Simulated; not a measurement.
This concerns the energy of the free W(110) sheet (cell A) over W (bcc, Im-3m). Reaction: 2 W (bcc) → cell A. A negative value means that the right-hand side lies lower. The value is per atom of the right-hand side.

Cell A: a sheet of composition W2 laid out as a (110) plane of W (bcc, Im-3m), 2 atoms, rectangular cell of 3.18 × 4.50 Å (14.3 Å²), symmetry Cmmm, 0.0 Å thick under 16 Å of vacuum, in-plane vectors held at the crystal's; planes from bottom to top: W2, all atoms in one plane; all atoms within 0.5 Å of the crystal's sites, so no reconstruction; a model cell; spin state with PBE: run without spin, k-point mesh 15×10×1.
```
CELL_PARAMETERS angstrom
      3.18384     0.00000     0.00000
      0.00000     4.50262     0.00000
      0.00000     0.00000    16.00000
ATOMIC_POSITIONS crystal
  W  0.00000 0.00000 0.50000
  W  0.50000 0.50000 0.50000
```

Reference: W (bcc, Im-3m), 2 atoms in the cell, a perfect crystal on lattice vectors that match the other cells'; spin state with PBE: run without spin, k-point mesh 15×10×20 on the run's own vectors.

Plane-wave PAW calculations with the program, its PAW set soft_1, cutoff 420 eV, 500 eV for r2SCAN. The structures are at rest with PBE, within the held lattices; other levels are single points on them. Neutral cells; Fermi-Dirac smearing of at most 0.10 eV in the solids, energies taken to zero width. The lattices are those relaxed with PBE or held as stated, so at other levels the solids can be strained, which adds to the spread. A dispersion term (D3(BJ), or D4 for r2SCAN) was computed beside these levels and is taken off wherever the name lacks it. Static lattices, no vibrational contributions. The runs are scalar-relativistic, without spin-orbit coupling. Cell A has symmetry Cmmm and got no random move, so less symmetric positions, which may lie lower, weren't tried.

Q: Predict the value from r2SCAN.

A: 3643 meV/atom, for 2 W (bcc) → cell A.

Q: What do the other levels give, and how wide is the spread?

A: 
```tsv
Level	value (meV/atom)	less r2SCAN
PBE	3331	-312
```

The levels span 312 meV/atom, from PBE (3331) to r2SCAN (3643).
